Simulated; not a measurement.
Take AlN in the rock salt structure (space group Fm-3m, No. 225; a = 4.045 Å; a cell from a computed database, its experimental status unchecked) as the base.

Levels (PAW): PBEsol (420 eV, scalar-relativistic without spin-orbit coupling); r2SCAN (500 eV, no spin-orbit coupling); HSE06 (420 eV, no spin-orbit coupling).

At the geometry relaxed with PBEsol, these levels gave the following band gaps, in shuffled order: (a) 5.47 eV, (b) 4.55 eV, (c) 6.02 eV.

**Question.** Match each gap to its level.

**Answer.** (a) r2SCAN; (b) PBEsol; (c) HSE06.

Single points use the geometry relaxed with PBEsol. The hybrid gap comes from the SCF mesh plus the semilocal run's edge points and a few special points and is an upper bound. No phonon test of stability was made. This is not the structure that AlN has at room temperature and ambient pressure.
